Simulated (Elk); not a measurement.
Converging the basis cutoff: Pb (Fm-3m, 1 atom in the cell)

```
Pb
1.0
    0.00000     2.46758     2.46758
    2.46758     0.00000     2.46758
    2.46758     2.46758     0.00000
Pb
1
Direct
  0.00000   0.00000   0.00000
```

Computed with Elk 10.2.4 with PBE, all-electron FP-LAPW, Elk's shipped species files, APW+lo basis with extra local orbitals.

Base settings: xctype = 20; rgkmax = 7.5; swidth = 0.00367493 Ha; ngridk = 4 4 4; gmaxvr = 16 1/bohr; nxlo = 2; lorbcnd = true; lmaxi = 3; maxscl = 100.

The second cell is the first with its lattice scaled by 0.98.

The mesh stays at the base's, so the ladder's end is converged at best in this setting alone.

Only quantities that move along the ladder and can be compared are tabulated.

The starting cell has typed, rounded lattice constants, without a prior relaxation at this level. Its lattice was rescaled by up to half a per cent. Values depend on the basis (sphere radii, cutoffs, local orbitals), which need not be converged. Without a gap this mesh is coarse (it stands for a supercell whose shortest vector is 14 Å).

| rgkmax | free energy less the last step's (meV/atom) | energy of the compressed cell less the first (meV/atom) |
|---|---|---|
| 4.44 | 4472.14 | -188.77 |
| 4.74 | 3553.07 | 178.17 |
| 5.03 | 2827.45 | -259.84 |
| 5.3 | 2137.36 | -74.00 |
| 5.56 | 1624.18 | -70.63 |
| 5.81 | 1269.10 | -9.90 |
| 6.27 | 725.58 | 51.86 |
| 6.71 | 418.76 | 77.48 |
| 7.12 | 232.96 | 55.00 |
| 7.5 | 135.11 | 69.20 |
| 7.87 | 79.01 | 51.43 |
| 8.22 | 47.07 | 54.18 |
| 8.71 | 20.91 | 53.21 |
| 9.19 | 7.87 | 52.94 |
| 9.92 | 0.00 | 53.51 |

Coarsest rgkmax that holds the energy of the compressed cell less the first within 1 meV/atom: not settled: the last two steps still differ by 0.58 meV/atom, over half the tolerance, so the ladder does not show it.

Coarsest rgkmax that holds the free energy within 5 meV/atom: not settled: the last two steps still differ by 7.9 meV/atom, over half the tolerance, so the ladder does not show it.
